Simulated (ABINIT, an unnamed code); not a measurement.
An unnamed-code input for a self-consistent single point of BaP3 (P1, 8 atoms in the cell) (DFT, PBEsol, plane waves, PAW files made with PBE):

Unnamed-code input:
```yaml
# BaP3
crystal:
  lattice:
    - [5.90002500, -3.86693000, 0.00000000]
    - [5.90002500, 3.86693000, 0.00000000]
    - [-1.83110000, 0.00000000, 4.42365900]
  atoms:
    - { symbol: Ba, position: [0.82758700, 0.82320200, 0.68538600] }
    - { symbol: Ba, position: [0.16873900, 0.18002400, 0.30647400] }
    - { symbol: P, position: [0.58625400, 0.58390800, 0.95895500] }
    - { symbol: P, position: [0.40071700, 0.40947000, 0.03202400] }
    - { symbol: P, position: [0.19217800, 0.65354600, 0.31000400] }
    - { symbol: P, position: [0.82262400, 0.35662900, 0.72807200] }
    - { symbol: P, position: [0.34909500, 0.81534700, 0.69717300] }
    - { symbol: P, position: [0.65280600, 0.17787400, 0.28191200] }
basis:
  ecutwfc: 30.9 Ry
kpoints:
  mp_grid:
    grid: [3, 3, 4]
hamiltonian:
  xc: pbesol
  pseudopotentials:
    paw: { folder: ./paw }
    kind: paw
scf:
  occupations:
    method: fixed
output:
  forces: true
  eigenvalues: true
  stress: true
```

Q: Write the same calculation as an input for ABINIT.

A: One input that does it (others would too):

```
# BaP3, PseudoDojo nc-sr-04 PBEsol standard
pp_dirpath "./"
pseudos "Ba.upf, P.upf"
acell 13.3307343978 13.3307343978 9.0473657600
rprim
         0.8363703788   -0.5481647466    0.0000000000
         0.8363703788    0.5481647466    0.0000000000
        -0.3824624315    0.0000000000    0.9239710431
natom 8
ntypat 2
znucl 56 15
typat 1 1 2 2 2 2 2 2
xcart
        16.0337329165   -0.0320431184    5.7294869940
         2.8280240472    0.0824644451    2.5619706224
         9.7283905041   -0.0171432511    8.0163881379
         8.9223124333    0.0639620104    0.2677047554
         8.3566418349    3.3714183519    2.5914796714
        10.6286692364   -3.4052298705    6.0863207808
        10.5704541229    3.4071078822    5.8280204674
         8.2861159049   -3.4705364496    2.3566444857
ecut 762 eV
occopt 1
nband 29
kptopt 1
ngkpt 3 3 4
nshiftk 1
shiftk 0 0 0
nstep 100
tolvrs 1.0e-12
diemac 4
prtwf 0
prtden 0
enunit 2
```

Basis settings and potentials, where a program has them, do not carry over. This input uses DFT, PBEsol, plane waves, norm-conserving pseudopotentials (PseudoDojo nc-sr-04 PBEsol standard).

The starting cell comes from a database of computed structures (which also holds hypothetical and non-ambient phases and stackings), without a prior relaxation at this level. Its atoms were displaced at random from the sites of space group no. 12.
